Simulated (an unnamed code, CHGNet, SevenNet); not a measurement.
**MgSe (P6₃mc, No. 186, 4 atoms in the cell; start mp-1018040; a measured phase of this formula has another space group): properties by level of theory**

```csv
level (code),equilibrium lattice constant a (Å),lattice parameter c (Å)
CHGNet 0.3.0,4.237,7.009
SevenNet-0,4.248,6.916
r²SCAN-D4 (unnamed code),4.208,6.792
HSE06 (unnamed code),4.228,6.817
```

Caveats: the relaxation could not lower the start's symmetry, so the cell can be a saddle point above a distorted one (CHGNet 0.3.0, SevenNet-0, r²SCAN-D4, HSE06). The unnamed code's density-functional and Hartree–Fock values are scalar-relativistic unless marked +SOC, with PAW data made under PBE.

The computed numbers hold no vibrational or temperature effects.

A start named mp-… is a Materials Project structure, which need not be a measured phase.

The unnamed code is a quantum-chemistry and plane-wave program.
